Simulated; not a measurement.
**Convergence series on CaCd2Sb2 (P-3m1, 5 atoms in the cell)**

```
CELL_PARAMETERS angstrom
      4.68925     0.00000     0.00000
     -2.34462     4.06101     0.00000
      0.00000     0.00000     8.11251
ATOMIC_POSITIONS crystal
  Ca 0.00000 0.00000 0.00000
  Cd 0.33333 0.66667 0.63000
  Cd 0.66667 0.33333 0.37000
  Sb 0.33333 0.66667 0.26000
  Sb 0.66667 0.33333 0.74000
```

Computed with LDA (PW92), default PAW files made with PBE (plane waves).

The starting cell was generated: these elements placed on a structure prototype, without a prior relaxation; it need not be a known phase or ordering of this composition. In the base run, with a pressure of about -4 GPa the cell is away from its equilibrium volume at this level. The program's pressure includes its estimate of the finite-basis (Pulay) stress. The run gives no clean gap (levels at the Fermi energy touch, overlap or are partly filled at this smearing), which alone does not show that the compound is a metal.

Held fixed: basis.ecutwfc = 420 eV; hamiltonian.xc = lda; hamiltonian.pseudopotentials = {kind: paw} (the program's default PAW files); scf.occupations.method = fermi_dirac; scf.occupations.width = 0.1 eV.

One setting was refined from run 1 to run 13; energies are per atom, relative to the last run.

```
run  ΔF (meV/atom)  pressure (GPa)  largest force (eV/Å)  k-points  iterations
---  -------------  --------------  --------------------  --------  ----------
1           2887.8           15.34                 2.023         1          12
2            321.1           -2.31                 0.670         2           8
3             91.7           -3.69                 0.530         6           7
4             28.7           -3.99                 0.460         8           7
5             11.4           -4.10                 0.434        12           9
6              4.9           -4.13                 0.427        17           9
7             1.89           -4.14                 0.426        28           9
8             0.85           -4.14                 0.426        35           9
9             0.35           -4.15                 0.427        50           9
10            0.04           -4.15                 0.429        84           9
11           -0.02           -4.16                 0.430       126           9
12           -0.01           -4.16                 0.431       213           9
13            0.00           -4.16                 0.432       396           9
```

Task: The swept keyword is kpoints.mp_grid.grid, and the k-points column counts the points left after symmetry. Which series of meshes could have been run?

Result: Several could match; the one computed here: 1 1 1, 2 2 1, 3 3 2, 4 4 2, 5 5 3, 6 6 3, 7 7 4, 8 8 4, 9 9 5, 11 11 6, 13 13 7, 16 16 8, 20 20 10.

Keys are those of the program.
